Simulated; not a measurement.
Consider a (110) superlattice of 8 layers of GaAs and 2 of CuI (both in the zinc blende type), in-plane lattice that of CuI; the cell holds Ga8As8Cu2I2.

Level of theory: PBE (plane waves to 420 eV, PAW). Spin–orbit coupling is left out; PBE gaps are too small against experiment; with elements this heavy it can move edges by tenths of an eV. Its k-point mesh 7×5×2, Fermi–Dirac width 0.01 eV.

Problem. Predict its period and gap.

Solution. The period comes out as 20.31 Å, the shorter in-plane lattice vector is 4.299 Å (the other is 6.08 Å) and the strain of bulk GaAs held on this lattice, in plane and along the normal is +5.82 %, then -2.12 %. The PBE gap of the superlattice over the mesh and listed points off it is 0.05 eV. This is an upper bound: the highest valence state found lies away from Γ, and band edges between the sampled points could narrow the gap or close it.
